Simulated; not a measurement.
Sensitivity of a calculation on the (001) slab of Al3Sc (cut from a parent of space group no. 221; 12 atoms in the cell) to its settings

```yaml
crystal:
  lattice:
    - [4.10000, 0.00000, 0.00000]
    - [0.00000, 4.10000, 0.00000]
    - [0.00000, 0.00000, 22.25000]
  atoms:
    - { symbol: Sc, position: [0.01027, 0.00698, 0.36122] }
    - { symbol: Sc, position: [0.00535, 0.00707, 0.54807] }
    - { symbol: Sc, position: [0.00052, 0.00064, 0.73025] }
    - { symbol: Al, position: [0.00490, 0.50034, 0.26859] }
    - { symbol: Al, position: [0.50149, 0.99898, 0.26832] }
    - { symbol: Al, position: [0.49952, 0.50125, 0.36230] }
    - { symbol: Al, position: [0.99006, 0.49154, 0.45418] }
    - { symbol: Al, position: [0.49787, 0.99866, 0.45353] }
    - { symbol: Al, position: [0.50245, 0.49948, 0.54658] }
    - { symbol: Al, position: [0.98984, 0.49778, 0.63770] }
    - { symbol: Al, position: [0.50077, 0.00045, 0.63773] }
    - { symbol: Al, position: [0.49696, 0.49683, 0.73154] }
```

Base run A: PBE, PAW files, self-consistent single point.

Its settings: basis.ecutwfc = 420 eV; kpoints.mp_grid.grid = 6 6 1; hamiltonian.xc = pbe; hamiltonian.pseudopotentials = {kind: paw} (the program's default PAW files); scf.occupations.method = cold; scf.occupations.width = 0.136 eV; efield.axis = 3; efield.dipole_correction = true.

The starting cell has typed, rounded lattice constants, without a prior relaxation at this level. The slab is cut from that crystal, and its faces are unrelaxed. Its atoms were displaced at random.

ΔF is the free energy per atom less that of run A. A dash stands where there is no value to compare (another energy zero or no entropy term, no result, no spin, no clean gap, or a mesh too coarse for one). Absolute energies have different zeros for different potentials, functionals, Hubbard and dispersion terms and are not compared across them.

Run A gave: largest force (eV/Å) 0.660; k-points 20; valence electrons 60.

Runs:
- B: scf.occupations.width: 0.136 eV → 0.3 eV
- C: kpoints.mp_grid.shift: default → 0.5 0 0
- D: scf.convergence.dr2_threshold: default (1e-07 eV) → 1e-12 eV
- E: hamiltonian.xc: pbe → rpbe [RPBE]
- F: vacuum of 12 angstrom (first run: 12 Å); efield.axis: 3 → default; efield.dipole_correction: true → default
- G: 2 x 1 x 1 supercell, mesh divided to match; kpoints.mp_grid.grid: 6 6 1 → 3 6 1
- H: scf.mixing.algorithm: default (the program chose MSR1) → msr1
- I: scf.self_checks: default → high

Q: What does run B change against A?

A: The free energy goes down by 1.2 meV/atom and the largest force goes from 0.660 to 0.645 eV/Å.

Q: What does run C change against A?

A: The free energy falls by 1.6 meV/atom and the largest force moves little (0.660 to 0.654 eV/Å).

Q: What does run E change against A?

A: The largest force goes from 0.660 to 0.677 eV/Å.

```json
[
 {"run": "A", "ΔF (meV/atom)": "0.00", "largest force (eV/Å)": "0.660", "k-points": "20", "valence electrons": "60"},
 {"run": "B", "ΔF (meV/atom)": "-1.24", "largest force (eV/Å)": "0.645", "k-points": "20", "valence electrons": "60"},
 {"run": "C", "ΔF (meV/atom)": "-1.63", "largest force (eV/Å)": "0.654", "k-points": "18", "valence electrons": "60"},
 {"run": "D", "ΔF (meV/atom)": "0.00", "largest force (eV/Å)": "0.660", "k-points": "20", "valence electrons": "60"},
 {"run": "E", "ΔF (meV/atom)": "–", "largest force (eV/Å)": "0.677", "k-points": "20", "valence electrons": "60"},
 {"run": "F", "ΔF (meV/atom)": "-0.13", "largest force (eV/Å)": "0.662", "k-points": "20", "valence electrons": "60"},
 {"run": "G", "ΔF (meV/atom)": "0.00", "largest force (eV/Å)": "0.660", "k-points": "10", "valence electrons": "120"},
 {"run": "H", "ΔF (meV/atom)": "0.00", "largest force (eV/Å)": "0.660", "k-points": "20", "valence electrons": "60"},
 {"run": "I", "ΔF (meV/atom)": "0.00", "largest force (eV/Å)": "0.660", "k-points": "20", "valence electrons": "60"}
]
```

Keys are those of the program.
